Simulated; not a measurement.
Starting structure for a constructed model of the (100) surface of rock-salt TaC, a layer of Ni, one atom over each Ta (bottom of the slab: a bare face, its two planes held).

```
CELL_PARAMETERS angstrom
      3.16473     0.00000     0.00000
      0.00000     3.16473     0.00000
      0.00000     0.00000    30.50000
ATOMIC_POSITIONS crystal
  C  0.00000 0.00000 0.26641
  Ta 0.50000 0.50000 0.26641
  C  0.50000 0.50000 0.33978
  Ta 0.00000 0.00000 0.33978
  C  0.00000 0.00000 0.41315
  Ta 0.50000 0.50000 0.41315
  C  0.50000 0.50000 0.48652
  Ta 0.00000 0.00000 0.48652
  C  0.00000 0.00000 0.55989
  Ta 0.50000 0.50000 0.55989
  C  0.50000 0.50000 0.63326
  Ta 0.00000 0.00000 0.63326
  Ni 0.00000 0.00000 0.73359
```

These are PBE (plane waves to 420 eV, PAW) values and carry that method's errors.

Set-up: 13 atoms, 14.2 Å thick at the start; mesh 12x12x1; 0.1 eV smearing; dipole correction on; 4 atoms held, the rest relaxed; held to the start's symmetry, so lower structures may exist; spin-polarised, no spin-orbit, no U. Held atoms (counted from 1): 1, 2, 3, 4.

Problem. Which atoms move most when this structure relaxes, how far, and what energy is gained?

Solution. the energy falls by 0.47 eV. The run ends with a moment of 0.2 μB a cell. In PBE it lies 1.50 eV a 1x1 cell over the lowest computed structure of the same composition (a layer of Ni, one atom over each C). Moves over a fifth of the largest (Å, atoms counted from 1):

| atom | Δx | Δy | Δz |
|---|---|---|---|
| Ni13 | 0.00 | 0.00 | -0.63 |

Path of the relaxation:

```csv
step,E − E_final (eV),largest force component (eV/Å)
1,0.466,0.874
2,0.247,0.789
3,0.085,0.618
4,0.010,0.158
5,0.001,0.049
6,0.000,0.020
```
